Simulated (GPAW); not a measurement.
Band structure of SiSe2 (Ibam, 6 atoms in the cell).

```
CELL_PARAMETERS angstrom
     -3.36603     4.76301     2.95965
      3.36603    -4.76301     2.95965
      3.36603     4.76301    -2.95965
ATOMIC_POSITIONS crystal
  Si 0.75000 0.75000 0.00000
  Si 0.25000 0.25000 0.00000
  Se 0.37364 0.68927 0.06291
  Se 0.62636 0.31073 0.93709
  Se 0.12636 0.18927 0.31563
  Se 0.87364 0.81073 0.68437
```

Method: PBE, GPAW PAW datasets PBE (gpaw-data 1.0.1) (plane waves; GPAW).

Settings: mode = pw; ecut = 550 eV; xc = PBE; kpts = 3 3 3; mesh shift (steps) = 0 0 0; occupations.name = fermi-dirac; occupations.width = 0 eV; nbands = -4; convergence.bands = -2; symmetry.symmorphic = false; symmetry.tolerance = 0.0005; maxiter = 150; bandpath_npoints = 80.

The starting cell comes from a database of computed structures (which also holds hypothetical and non-ambient phases and stackings), without a prior relaxation at this level. Its lattice was rescaled by a random factor within 2.5 % of one.

Q: Predict the gap along the standard path and the places of the band edges.

A: The gap along the path is 1.92 eV, direct at Z to within 0.01 eV.

Levels in eV from the top of the valence band on the SCF mesh, bands 13 to 20:
```tsv
point	13	14	15	16	17	18	19	20
Γ	-1.39	-0.78	-0.54	-0.40	2.89	3.27	3.41	5.02
X	-1.53	-0.95	-0.91	-0.38	2.17	2.51	3.66	4.03
L	-1.39	-1.02	-0.87	-0.33	2.37	2.57	3.80	4.02
T	-0.76	-0.76	-0.74	-0.74	2.50	2.50	4.02	4.02
W	-0.84	-0.84	-0.72	-0.72	2.58	2.58	3.75	3.75
R	-1.09	-1.09	-0.57	-0.57	2.58	2.58	4.18	4.18
X1	-1.53	-0.95	-0.91	-0.38	2.17	2.51	3.66	4.03
Z	-1.94	-1.91	-1.48	0.00	1.93	3.56	3.86	4.49
Y	-1.84	-1.77	-1.16	0.01	2.19	3.45	4.14	4.56
S	-1.72	-1.35	-0.76	-0.07	2.83	3.82	3.86	4.36
```
